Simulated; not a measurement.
This concerns the energy of configuration A over configuration B. The value is E(A) − E(B).

Cell A: a slab of GaAs (zinc blende, F-43m) cut along (110), 62 atoms, rectangular cell of 8.03 × 11.35 Å (91.1 Å²), symmetry P1 within 0.02 Å, 16.0 Å thick under 16 Å of vacuum, in-plane vectors held at the crystal's; planes from bottom to top: As4 | Ga4 | Ga4As4 × 6 | H | HS | CH | H, its two faces unlike (dipole correction applied); added, foreign or displaced atoms, above the top plane and within the planes: five times Ga bound to 3 As at 2.43 Å; Ga bound to 3 As at 2.43–2.45 Å; Ga bound to 3 As at 2.39–2.44 Å; CH3S bound through S to 1 Ga at 2.26 Å; H bound to 1 As at 1.52 Å; spin state with PBE: run without spin, k-point mesh 3×2×1.
```xyz
62
Lattice="8.0266 0.0000 0.0000 0.0000 11.3514 0.0000 0.0000 0.0000 31.7423" Properties=species:S:1:pos:R:3 pbc="T T T"
Ga    -0.0053    10.9038     8.5845
As     2.0021     4.0264     7.8794
Ga     8.0244     5.2259     8.5878
As     2.0027     9.7001     7.8938
Ga     4.0105    10.9030     8.5867
As     6.0164     4.0237     7.8936
Ga     4.0075     5.2252     8.5861
As     6.0158     9.7073     7.8717
Ga     2.0018     2.8248    10.0586
As     4.0090     7.0706    10.1725
Ga     2.0028     8.5025    10.0747
As     4.0084     1.3951    10.1764
Ga     6.0165     2.8244    10.0740
As    -0.0038     7.0712    10.1751
Ga     6.0157     8.4995    10.0470
As    -0.0035     1.3940    10.1743
Ga     8.0231    -0.0480    12.1855
As     2.0023     4.1978    12.1303
Ga    -0.0043     5.6247    12.1836
As     2.0022     9.8723    12.1507
Ga     4.0085    -0.0505    12.1846
As     6.0160     4.1976    12.1470
Ga     4.0092     5.6237    12.1798
As     6.0160     9.8760    12.1155
Ga     1.9987     2.7973    14.1547
As     4.0109     7.0506    14.1694
Ga     2.0034     8.4687    14.1771
As     4.0111     1.3858    14.1706
Ga     6.0200     2.8055    14.1797
As    -0.0078     7.0558    14.1726
Ga     6.0128     8.4740    14.1316
As    -0.0060     1.3800    14.1739
Ga     8.0287    -0.0380    16.1729
As     2.0020     4.2010    16.1753
Ga    -0.0026     5.6203    16.1597
As     1.9972     9.8787    16.2001
Ga     4.0021    -0.0491    16.1568
As     6.0177     4.1869    16.2226
Ga     4.0106     5.6214    16.1623
As     6.0197     9.8895    16.1414
Ga     1.9557     2.8353    18.2411
As     3.9840     7.0810    18.1618
Ga     1.9921     8.5504    18.2909
As     3.9915     1.4260    18.1508
Ga     6.0557     2.8037    18.3012
As     0.0207     7.0546    18.1830
Ga     6.0242     8.4298    18.1213
As     0.0051     1.3379    18.1951
Ga     0.2095    11.3301    20.2553
As     2.0098     4.0172    20.4328
Ga    -0.0126     5.1947    19.7703
As     2.0084     9.6579    20.5168
Ga     3.8546    10.9818    19.7667
As     6.0025     4.0161    20.4747
Ga     4.0131     5.2166    19.7261
As     6.0768    10.0040    20.0346
C      1.5667    12.4624    22.8871
S     -0.0611     1.2902    22.0760
H      2.3434     1.6383    22.3190
H      1.4782     1.5772    23.8753
H      1.8388    11.4087    23.0148
H      5.8983     9.0635    21.2210
```

Cell B: a slab of GaAs (zinc blende, F-43m) cut along (110), 62 atoms, rectangular cell of 8.03 × 11.35 Å (91.1 Å²), symmetry P1 within 0.02 Å, 16.0 Å thick under 16 Å of vacuum, in-plane vectors held at the crystal's; planes from bottom to top: As4 | Ga4 | Ga4As4 × 5 | Ga4 | As4 | CH3S | H, its two faces unlike (dipole correction applied); added, foreign or displaced atoms, above the top plane and within the planes: four times Ga bound to 3 As at 2.43 Å; two times Ga bound to 3 As at 2.43–2.44 Å; Ga bound to 3 As at 2.42–2.44 Å; CH4S bound through S to 1 Ga at 2.58 Å; spin state with PBE: run without spin, k-point mesh 3×2×1.
```xyz
62
Lattice="8.0266 0.0000 0.0000 0.0000 11.3514 0.0000 0.0000 0.0000 32.0710" Properties=species:S:1:pos:R:3 pbc="T T T"
Ga    -0.0223    10.9428     8.6242
As     1.9839     4.0635     7.9256
Ga     8.0043     5.2658     8.6242
As     1.9850     9.7422     7.9268
Ga     3.9911    10.9434     8.6273
As     5.9978     4.0646     7.9242
Ga     3.9907     5.2652     8.6225
As     5.9972     9.7430     7.9247
Ga     1.9842     2.8646    10.1064
As     3.9909     7.1101    10.2089
Ga     1.9849     8.5414    10.1066
As     3.9912     1.4349    10.2171
Ga     5.9978     2.8651    10.1047
As    -0.0220     7.1112    10.2108
Ga     5.9973     8.5409    10.1038
As    -0.0225     1.4348    10.2118
Ga     8.0036    -0.0109    12.2194
As     1.9846     4.2379    12.1787
Ga    -0.0216     5.6660    12.2186
As     1.9840     9.9133    12.1799
Ga     3.9913    -0.0118    12.2249
As     5.9984     4.2386    12.1768
Ga     3.9912     5.6651    12.2162
As     5.9974     9.9119    12.1771
Ga     1.9823     2.8360    14.2038
As     3.9899     7.0970    14.2024
Ga     1.9851     8.5186    14.2102
As     3.9924     1.4221    14.2117
Ga     6.0009     2.8382    14.2023
As    -0.0216     7.0981    14.2060
Ga     5.9970     8.5163    14.2064
As    -0.0220     1.4168    14.2072
Ga     8.0074    -0.0071    16.2001
As     1.9813     4.2289    16.2353
Ga    -0.0207     5.6612    16.1886
As     1.9871     9.9194    16.2378
Ga     3.9931    -0.0057    16.2031
As     5.9954     4.2385    16.2287
Ga     3.9849     5.6592    16.1838
As     6.0010     9.9196    16.2303
Ga     1.9717     2.8510    18.3063
As     3.9933     7.1194    18.1767
Ga     1.9888     8.5550    18.3131
As     3.9909     1.4318    18.2221
Ga     6.0098     2.8555    18.2898
As    -0.0126     7.1200    18.1883
Ga     6.0021     8.5420    18.2919
As    -0.0276     1.4140    18.2060
Ga    -0.0616    11.0711    19.9723
As     2.0061     4.0768    20.4830
Ga     0.0081     5.2836    19.7739
As     1.9601     9.7448    20.4824
Ga     3.9714    10.9209    19.7969
As     6.0145     4.0992    20.4530
Ga     3.9969     5.2846    19.7595
As     5.9737     9.7085    20.4639
C      6.3964     1.1281    22.8390
S      0.0323     1.1725    22.1013
H      6.4699     1.3501    23.9090
H      5.8376     1.9249    22.3313
H      5.9231    11.5066    22.6607
H      0.5548    11.4816    22.7949
```

All numbers come from an electronic-structure code, plane waves with PAW, the program's default PAW set, cutoff 420 eV, 500 eV for r2SCAN. The structures are at rest with PBE+D3(BJ), within the held lattices; other levels are single points on them. Neutral cells; Fermi-Dirac smearing of at most 0.05 eV in the solids, energies taken to zero width. The lattices are those relaxed with PBE+D3(BJ), so at other levels the solids can be strained, which adds to the spread. Larger cells are relaxed from a start prepared with the learned potential CHGNet, on a coarser mesh till forces fall under 0.03 eV/Å, which some starts already meet. A dispersion term (D3(BJ), or D4 for r2SCAN) was computed beside PBE and r2SCAN and is taken off wherever the name lacks it; RPBE was run without one. The PAW files were made for PBE and serve at the other functionals too. Space groups of crystals are read within 0.01 Å. Static lattices, no vibrational contributions. Cells are local rest points, mostly with their start's symmetry. No correction for cell size.

Levels: PBE, PBE+D3(BJ), RPBE, r2SCAN, r2SCAN+D4.

### Question
Do the levels agree on which is lower?

### Answer
too close to call: PBE (-0.03), PBE+D3(BJ) (-0.05), RPBE (-0.04); A: r2SCAN (-0.08), r2SCAN+D4 (-0.08) (values in eV; within 0.05 eV of zero counts as too close to call). The levels shown span only 0.05 eV, too little to tell them apart.
